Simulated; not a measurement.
Consider SnS in the GeS type structure (space group Pnma, No. 62; a = 10.9125 Å, b = 3.9536 Å, c = 4.1105 Å).

Method: PBEsol-D3(BJ), scalar-relativistic without spin-orbit coupling, earlier PAW set.

Base values:

Smallest direct gap: 0.78 eV
Band gap: 0.30 eV
Gap character: indirect, Γ–Z (83 % along) → Γ
Volume per atom: 22.17 Å³

The change: every Sn is replaced by C; the structure is relaxed again.

Tabulated Pauling electronegativity and covalent radius: Sn 1.96, 1.39 Å; C 2.55, 0.76 Å.

Problem. What does the calculation give for the smallest direct gap, band gap, gap character, electron mass and volume per atom after the change?

Solution. The smallest direct gap rises by 0.052 eV, from 0.78 eV to 0.84 eV; the band gap grows by 0.50 eV to 0.80 eV; the gap character changes from indirect, Γ–Z (83 % along) → Γ to indirect, k = (0, 0.083, 0.111) in the run's primitive reciprocal basis → Γ; the electron mass amounts to 1.4 mₑ along a, 0.20 mₑ along b, 0.50 mₑ along c (at Γ); the volume per atom drops by 10.14 Å³, from 22.17 Å³ to 12.03 Å³.

Effective masses come from finite differences of ±0.01 Å⁻¹. Stability against distortions was not tested. As relaxed here, CS is a hypothetical phase, not in the database extracts checked. CS changed shape or symmetry markedly on relaxing and may have left the parent's structure type.
